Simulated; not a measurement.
Functionals compared on the (111) surface of antifluorite Mg2Si in its 1x1 cell (cut with top plane Si, bottom plane Si), relaxed from an ideal cut (the real face may reconstruct), outermost plane spacing 0.92 Å in the ideal cut (one of several cuts of this face), with 1 Si a cell over the bulk's ratio, in the program (plane waves, PAW). The structure was relaxed with PBE; the other rows are single points on it. Cutoff 420 eV (500 eV for r2SCAN).

Slab: 10 atoms, Mg6Si4, 11.0 Å thick at the start; k 7x7x1, smearing 0.025 eV, dipole-corrected; all atoms relaxed; start symmetry kept, larger cells not searched; no spin (no spin-polarised run to compare, though such a face may carry moments), no spin-orbit, no U. The slab shows no gap over 0.04 eV on its mesh. These notes are the PBE run's.

| functional | work function of the top face (eV) | rough cost of the single point |
|---|---|---|
| PBE | 5.29 | – |
| LDA | 5.43 | about 17 core-seconds (a rough figure) |
| PBEsol | 5.32 | about 17 core-seconds (a rough figure) |
| RPBE | 5.24 | around 18 core-seconds (rough) |
| r2SCAN | 5.49 | roughly 40 core-seconds |

The program is an electronic-structure code.
